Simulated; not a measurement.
Cubic perovskite LaAlO3 (cubic high-temperature phase) was calculated with PBE+SOC (PAW).

Run with plane-wave cutoff 520 eV, 10×10×10 k mesh, Fermi–Dirac smearing 0.01 eV, PAW data made under PBE.

Equation-of-state points:

| V (Å³/atom) | E − E_lowest (meV/atom) |
|---|---|
| 10.418 | 26.64 |
| 10.639 | 11.41 |
| 10.861 | 2.75 |
| 11.083 | 0.00 |
| 11.304 | 2.56 |
| 11.526 | 9.92 |
| 11.748 | 21.58 |

### Question
Fit the third-order Birch–Murnaghan equation and give B0 and B′.

### Answer
V0 = 11.083 Å³/atom, B0 = 192 GPa, B′ = 4.2 (fit to the energies at full precision).

Measured, for comparison: bulk modulus 215 ± 4 GPa (room temperature, no zero-point or thermal correction, cubic phase above 14 GPa, extrapolated to zero pressure; as tabulated in Guennou et al. (2011), arXiv:1105.1276). Computed less measured: bulk modulus -11 %.

Note: the relaxation could not lower the start's symmetry, so the cell can be a saddle point above a distorted one.

Computed values are for the static lattice.
